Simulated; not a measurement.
The starting structures come from a database of crystals and need not be the phases stable at ambient conditions.

By PBEsol, the system below comes out a metal.

The ballistic (Sharvin) conductance counts the channels at the Fermi level: G/A = (e²/h) × channels of both spins per area.

Data:

```xyz
2
Lattice="3.2239 0.0000 0.0000 0.0000 3.2239 0.0000 0.0000 0.0000 3.3207" Properties=species:S:1:pos:R:3 pbc="T T T"
Al     0.0000     0.0000     0.0000
Au     1.6120     1.6120     1.6603
```

Space group of this cell: P4/mmm. The cell is strained (lengths along the current scaled by 1.03, ions clamped); by PBEsol its mean pressure is -7.7 GPa.

The current flows along the normal of the first two printed cell vectors, the (001) (indices of the unstrained crystal) plane of the conventional cell. No spin-orbit coupling; the value is a mean over 0.1 eV about the Fermi level.

Task: Compute, with PBEsol run with an electronic-structure code, the ballistic conductance per area.

Result: 1.0 × 10¹⁵ S/m² for both spins.
